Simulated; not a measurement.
Base system: ScCuO$_{2}$ (space group P6_3/mmc, No. 194; a = 3.203 Å, c = 11.284 Å).

Structures relaxed with PBEsol, no spin-orbit coupling.

Base:

Simulated powder pattern, Mo Kα, λ = 0.71073 Å (kinematic, ideal powder, no thermal factors, no anomalous dispersion; the 14 strongest lines at most, above 2 %, up to 2θ = 40°):

| 2θ (°) | I/Imax (%) | hkl |
|---|---|---|
| 14.47 | 28 | (004) |
| 15.16 | 100 | (101) |
| 16.42 | 74 | (102) |
| 18.32 | 11 | (103) |
| 23.42 | 24 | (105) |
| 25.64 | 38 | (110) |
| 26.39 | 29 | (106) |
| 29.54 | 14 | (107) |
| 29.57 | 22 | (114) |
| 29.92 | 12 | (201) |
| 30.60 | 11 | (202) |
| 37.13 | 8.4 | (206) |
| 39.23 | 9.8 | (118) |
| 39.81 | 8.1 | (211) |

One thing is altered: the cell is scaled by 0.9680 in all directions, atoms relaxed at fixed cell.

Task: Predict the new powder pattern.

Result: 
Simulated powder pattern, Mo Kα, λ = 0.71073 Å (kinematic, ideal powder, no thermal factors, no anomalous dispersion; the 14 strongest lines at most, above 2 %, up to 2θ = 40°):

```json
[
 {"2θ (°)": "14.95", "d (Å)": "2.731", "I/Imax (%)": "28", "hkl": "(004)"},
 {"2θ (°)": "15.67", "d (Å)": "2.607", "I/Imax (%)": "100", "hkl": "(101)"},
 {"2θ (°)": "16.96", "d (Å)": "2.410", "I/Imax (%)": "74", "hkl": "(102)"},
 {"2θ (°)": "18.93", "d (Å)": "2.161", "I/Imax (%)": "11", "hkl": "(103)"},
 {"2θ (°)": "24.21", "d (Å)": "1.695", "I/Imax (%)": "23", "hkl": "(105)"},
 {"2θ (°)": "26.50", "d (Å)": "1.550", "I/Imax (%)": "37", "hkl": "(110)"},
 {"2θ (°)": "27.28", "d (Å)": "1.507", "I/Imax (%)": "28", "hkl": "(106)"},
 {"2θ (°)": "30.17", "d (Å)": "1.365", "I/Imax (%)": "4.6", "hkl": "(008)"},
 {"2θ (°)": "30.54", "d (Å)": "1.349", "I/Imax (%)": "14", "hkl": "(107)"},
 {"2θ (°)": "30.57", "d (Å)": "1.348", "I/Imax (%)": "21", "hkl": "(114)"},
 {"2θ (°)": "30.94", "d (Å)": "1.332", "I/Imax (%)": "12", "hkl": "(201)"},
 {"2θ (°)": "31.64", "d (Å)": "1.304", "I/Imax (%)": "11", "hkl": "(202)"},
 {"2θ (°)": "36.20", "d (Å)": "1.144", "I/Imax (%)": "5.6", "hkl": "(205)"},
 {"2θ (°)": "38.40", "d (Å)": "1.080", "I/Imax (%)": "8.1", "hkl": "(206)"}
]
```

The indices refer to the base's conventional cell; one index is shown for lines that coincide.

The cells carry an imposed strain or load. No phonon test of stability was made. No Hubbard U is applied. All final runs are without spin polarisation.
